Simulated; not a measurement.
Step 8 of a relaxation of a melt-quenched model of amorphous Ti20O43B2. It is a model cell: composition and starting density were chosen by hand, and all elements were melted together.

```
Ti20B2O43
1.0
    9.16921     0.00450    -0.02387
    0.00450     9.34995    -0.18536
   -0.02387    -0.18536     9.31627
Ti O B
20 43 2
Cartesian
  0.38316   7.47660   1.01442
  1.40523   4.19466   2.06924
  2.52619   0.11544   6.14885
  0.49510   2.22852   7.98870
  3.40623   4.21574   9.15851
  2.45465   4.24411   5.62174
  8.59078   1.16153   1.73693
  2.88092   9.23847   2.33217
  8.78730   3.08241   4.12879
  2.76567   7.65879   8.66366
  5.46818   3.86202   6.53058
  4.99739   1.30335   0.68000
  4.59093   2.05351   3.86773
  6.42375   4.91186   3.53374
  7.07248   1.42915   5.82295
  6.37533   6.14760  -0.08175
  0.20582   5.25424   7.87121
  4.04821   6.53425   1.96880
  7.01635   6.94959   5.85611
  6.59694   8.85477   2.89793
  5.04094   8.31517   2.22594
  6.88673   8.89157   6.40587
  5.64921   2.08403   6.81372
  5.85124   0.21884   8.65045
  1.51017   3.59394   4.01985
  8.49972   6.21009   6.44566
  5.90476   0.79508   4.36414
  0.71010   5.79338   1.90215
  2.32491   5.96934   5.24249
  1.44572   8.19079   5.15347
  1.93306   3.48321   0.36297
  1.88724   5.73909   8.48876
  2.47681   7.50554   1.32230
  8.34540   1.32652   3.93704
 -0.07620   2.94878   2.19822
  3.72151   4.26428   7.26579
  1.19307   0.28594   2.25390
  6.62339   1.11675   1.75173
  3.42928   8.28048   7.04115
  3.79836   1.62483   2.27983
  8.97541   1.18198   9.35248
  4.09522   3.42189   5.03558
  5.93876   5.85966   1.89944
  4.31250   6.37044   0.03900
  1.01029   3.88174   6.65252
  8.15945   4.81109   3.55690
  6.23047   4.63483   8.10764
  3.27167   4.88574   2.01099
  2.11061   1.45315   7.26203
  7.22582   3.29335   5.34606
  5.76196   3.32154   3.06718
  8.73800   1.51630   6.59647
  3.53073   0.05809   0.50752
  5.83771   5.52037   5.33928
  6.17740   7.24534   7.78086
  8.15427   8.47184   1.75494
  7.09816   7.54280   4.11784
  8.24670   6.45711  -0.03548
  0.99077   8.10516   8.77587
  3.10888   7.46352   3.57565
  8.71350   3.75956   8.56652
  4.61283   3.01419   0.12490
  3.24029   0.73522   4.52100
  6.27756   8.63014   7.62897
  2.26702   7.20782   4.63977
```

Computed with PBE, scalar-relativistic without spin-orbit coupling (plane waves to 420 eV, PAW). Sampling: the zone centre alone; Fermi-Dirac width 0.02 eV; no spin polarisation.

Question: List the forces that the calculation returns.

Answer: 
```csv
atom,Fx,Fy,Fz
Ti1,0.00,-0.04,-0.05
Ti2,-0.01,-0.06,-0.02
Ti3,0.08,0.05,-0.08
Ti4,0.02,-0.02,-0.12
Ti5,0.03,-0.05,-0.02
Ti6,0.03,0.03,0.00
Ti7,-0.04,0.01,0.05
Ti8,0.01,0.02,-0.05
Ti9,0.09,0.12,-0.04
Ti10,-0.02,-0.01,0.05
Ti11,0.01,-0.13,-0.06
Ti12,-0.06,0.03,-0.10
Ti13,0.11,0.03,0.10
Ti14,-0.03,-0.01,-0.13
Ti15,0.25,0.09,-0.19
Ti16,-0.01,-0.01,-0.12
Ti17,0.10,-0.02,-0.03
Ti18,-0.05,0.08,0.02
Ti19,0.09,-0.01,-0.03
Ti20,0.03,0.01,-0.05
O21,-0.07,-0.02,-0.04
O22,-0.20,-0.01,0.12
O23,0.13,0.07,-0.12
O24,0.09,-0.05,0.08
O25,-0.02,0.02,0.00
O26,0.00,-0.06,0.06
O27,0.00,-0.11,0.04
O28,-0.01,0.03,-0.01
O29,0.08,0.04,-0.08
O30,0.01,-0.04,-0.03
O31,0.03,0.04,-0.01
O32,-0.13,0.03,-0.03
O33,-0.03,0.06,0.03
O34,0.01,0.06,0.17
O35,-0.03,-0.02,-0.01
O36,-0.04,0.04,0.02
O37,0.04,0.06,0.07
O38,0.05,-0.02,0.04
O39,0.02,0.01,0.07
O40,0.10,-0.01,0.04
O41,0.08,0.02,-0.02
O42,-0.14,-0.02,0.03
O43,-0.02,0.01,-0.05
O44,-0.04,-0.02,0.04
O45,0.00,-0.07,-0.04
O46,-0.10,-0.05,0.14
O47,-0.02,-0.02,0.06
O48,0.03,-0.01,-0.03
O49,-0.16,0.08,0.05
O50,-0.03,-0.18,0.17
O51,0.02,0.22,0.10
O52,-0.25,0.01,0.16
O53,-0.03,-0.02,-0.01
O54,0.03,-0.07,-0.07
O55,-0.02,0.14,0.11
O56,0.08,-0.03,0.03
O57,-0.06,0.00,0.05
O58,-0.04,-0.02,-0.01
O59,0.06,-0.05,0.01
O60,-0.03,-0.12,0.20
O61,0.09,-0.06,-0.10
O62,-0.05,-0.02,-0.01
O63,-0.03,0.00,-0.02
B64,0.02,0.02,-0.26
B65,-0.05,0.02,-0.05
```
(forces in eV/Å)
